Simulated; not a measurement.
# C: response to strain

The parent structure is C in the diamond structure (space group Fd-3m, No. 227; a = 3.572 Å). Axes: x, y, z lie along the cube axes.

Strains are applied to the cell and any free atomic positions relax; under biaxial strain the out-of-plane vector relaxes too; under stress the whole cell relaxes.

Method: PBE/PAW, scalar-relativistic without spin-orbit coupling, earlier PAW set.

| case | gap character | shortest interatomic distance | band gap |
|---|---|---|---|
| base | indirect, Γ → Γ–X (71 % along) | 1.547 Å | 4.13 eV |
| biaxial strain −1.12 %, plane normal [110], relaxed out of plane | indirect, Γ → Γ–X (75 % along) | 1.530 Å | 3.99 eV |
| biaxial strain −4.85 %, plane normal [111], relaxed out of plane | indirect, Γ → F–Γ (17 % along) | 1.484 Å | 4.01 eV |
| isotropic strain +0.23 % | indirect, Γ → Γ–X (71 % along) | 1.550 Å | 4.11 eV |
| isotropic strain +0.33 % | indirect, Γ → Γ–X (71 % along) | 1.552 Å | 4.11 eV |
| uniaxial strain ε_yy = +5.58 % | indirect, Γ → Γ–X (75 % along) | 1.576 Å | 3.34 eV |
| uniaxial stress, 8 GPa tension along x | indirect, Γ → Γ–X (75 % along) | 1.550 Å | 4.01 eV |
| uniaxial stress, 8 GPa compression along x | indirect, Γ → Γ–M (71 % along) | 1.543 Å | 3.92 eV |

Stability under load was not tested beyond the relaxation. k-point labels follow each cell's own Brillouin zone.
